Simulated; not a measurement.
wurtzite ZnS, (11-20) cell, strained to AlAs (ZnS held in this type, which need not be the stable form; held in plane at the lattice of AlAs): strain +5.10 and +5.35 % in plane, -3.21 % along the normal after relaxing.

```xyz
8
Lattice="6.9997 0.0000 0.0000 0.0000 6.6429 0.0000 0.0000 0.0000 3.7219" Properties=species:S:1:pos:R:3 pbc="T T T"
Zn     0.0020     0.0201     0.0000
S     -0.0588     2.4776     0.0000
Zn     4.6644     3.3416     0.0000
S      4.7252     5.7990     0.0000
Zn     3.5019     0.0201     1.8609
S      3.4411     2.4776     1.8609
Zn     1.1646     3.3416     1.8609
S      1.2254     5.7990     1.8609
```

Values marked by level come from PBE (plane waves to 420 eV, PAW); r2SCAN (plane waves to 500 eV, PAW); HSE06 (plane waves to 420 eV, PAW); HSE06 with spin-orbit coupling (plane waves to 420 eV, PAW). Geometries and values that name no level are of the first. Values not marked SOC have no spin–orbit coupling; PBE gaps are too small against experiment. Its k-point mesh 5×5×8, Fermi–Dirac width 0.01 eV. HSE06 ran on meshes of its own (3×3×5); its edges and gaps are taken over the mesh and over extra points off it, mostly where PBE has its edges.

All levels ran on one geometry.

```json
[
 {"level": "PBE", "mesh": "5×5×8", "gap (eV)": "1.42", "valence edge over the mean potential (eV)": "1.83", "conduction edge (eV)": "3.25"},
 {"level": "r2SCAN", "mesh": "5×5×8", "gap (eV)": "1.94", "valence edge over the mean potential (eV)": "1.56", "conduction edge (eV)": "3.50"},
 {"level": "HSE06", "mesh": "3×3×5", "gap (eV)": "?", "valence edge over the mean potential (eV)": "?", "conduction edge (eV)": "?"},
 {"level": "HSE06+SOC", "mesh": "3×3×5", "gap (eV)": "?", "valence edge over the mean potential (eV)": "?", "conduction edge (eV)": "?"}
]
```

Problem. Fill in the missing entries.

Solution. 
- HSE06, gap (eV): 2.57
- HSE06, valence edge over the mean potential (eV): 1.14
- HSE06, conduction edge (eV): 3.71
- HSE06+SOC, gap (eV): 2.57
- HSE06+SOC, valence edge over the mean potential (eV): 1.14
- HSE06+SOC, conduction edge (eV): 3.71
